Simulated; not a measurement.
Rock-salt LaN, treated with revPBE (PAW).

Run with plane-wave cutoff 520 eV, 12×12×12 k mesh, Fermi–Dirac smearing 0.01 eV, scalar-relativistic PAW data made under PBE.

The cell is scaled about its equilibrium volume:

| V (Å³/atom) | P (GPa) | smallest gap on the k mesh (eV) |
|---|---|---|
| 17.862 | 8.14 | 0.000 |
| 18.242 | 5.21 | 0.046 |
| 18.622 | 2.47 | 0.027 |
| 19.002 | 0.03 | 0.079 |
| 19.382 | -2.22 | 0.178 |
| 19.762 | -4.24 | 0.270 |
| 20.142 | -6.06 | 0.356 |

Spin–orbit coupling is not included; it can close the smallest gap of 0.08 eV.

The program is a first-principles code.
